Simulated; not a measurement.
Related cells compared by their band gap.

Cell A: C (diamond, Fd-3m), 2 atoms in the cell, k-point mesh 16×16×16 on the run's own vectors.
```
C
1.0
    0.00000     1.77849     1.77849
    1.77849     0.00000     1.77849
    1.77849     1.77849     0.00000
C
2
Cartesian
  0.88925   0.88925   0.88925
  0.00000   0.00000   0.00000
```

Cell B: C (Fm-3m), 22 atoms in the cell; this is a structure built by hand that this text hasn't matched to a measured one, k-point mesh 6×6×6 on the run's own vectors.
```yaml
crystal:
  lattice:
    - [0.00000, 4.58597, 4.58597]
    - [4.58597, 0.00000, 4.58597]
    - [4.58597, 4.58597, 0.00000]
  atoms:
    - { symbol: C, position: [0.25000, 0.25000, 0.25000] }
    - { symbol: C, position: [0.75000, 0.75000, 0.75000] }
    - { symbol: C, position: [0.34824, 0.34824, 0.34824] }
    - { symbol: C, position: [0.95527, 0.34824, 0.34824] }
    - { symbol: C, position: [0.34824, 0.34824, 0.95527] }
    - { symbol: C, position: [0.34824, 0.95527, 0.34824] }
    - { symbol: C, position: [0.04473, 0.65176, 0.65176] }
    - { symbol: C, position: [0.65176, 0.65176, 0.65176] }
    - { symbol: C, position: [0.65176, 0.65176, 0.04473] }
    - { symbol: C, position: [0.65176, 0.04473, 0.65176] }
    - { symbol: C, position: [0.50000, 0.10392, 0.50000] }
    - { symbol: C, position: [0.89608, 0.50000, 0.10392] }
    - { symbol: C, position: [0.10392, 0.50000, 0.89608] }
    - { symbol: C, position: [0.50000, 0.89608, 0.50000] }
    - { symbol: C, position: [0.50000, 0.50000, 0.10392] }
    - { symbol: C, position: [0.10392, 0.89608, 0.50000] }
    - { symbol: C, position: [0.89608, 0.10392, 0.50000] }
    - { symbol: C, position: [0.50000, 0.50000, 0.89608] }
    - { symbol: C, position: [0.10392, 0.50000, 0.50000] }
    - { symbol: C, position: [0.50000, 0.10392, 0.89608] }
    - { symbol: C, position: [0.50000, 0.89608, 0.10392] }
    - { symbol: C, position: [0.89608, 0.50000, 0.50000] }
```

Cell C: C (graphite, P6₃/mmc), 4 atoms in the cell, k-point mesh 18×18×6 on the run's own vectors.
```yaml
crystal:
  lattice:
    - [2.46488, 0.00000, 0.00000]
    - [-1.23244, 2.13465, 0.00000]
    - [0.00000, 0.00000, 6.72775]
  atoms:
    - { symbol: C, position: [0.66667, 0.33333, 0.75000] }
    - { symbol: C, position: [0.00000, 0.00000, 0.75000] }
    - { symbol: C, position: [0.00000, 0.00000, 0.25000] }
    - { symbol: C, position: [0.33333, 0.66667, 0.25000] }
```

Computed with an electronic-structure code (plane waves, PAW), its PAW set soft_1, cutoff 420 eV, 500 eV for r2SCAN. The structures are at rest with PBE+D3(BJ); other levels are single points on them. Neutral cells; Fermi-Dirac smearing of at most 0.05 eV in the solids, energies taken to zero width. The lattices are those relaxed with PBE+D3(BJ), so at other levels the solids can be strained, which adds to the spread. Larger cells are relaxed from a start prepared with the learned potential CHGNet, on a coarser mesh till forces fall under 0.03 eV/Å, which some starts already meet. No structure search was made; lower ones may exist. A dispersion term ran beside these levels; it doesn't touch the electrons. Gaps are highest filled to lowest empty Kohn-Sham level on the run's k-point mesh, states of defects and surfaces included; edges off the mesh make the true gap smaller, and under 0.08 eV counts as none; a gap is called direct where the least direct separation is within 0.02 eV of it.

What does r2SCAN give for the band gap of each cell (eV)?


```tsv
cell	r2SCAN
A	4.37 (indirect)
B	2.70
C	none
```

With r2SCAN the value is lowest for C and highest for A.

Does the picture change with the functional?


```tsv
system	PBE
A	4.16 (indirect)
B	2.50
C	none
```

With PBE the value is lowest for C and highest for A.

The program is a code for electronic structure.
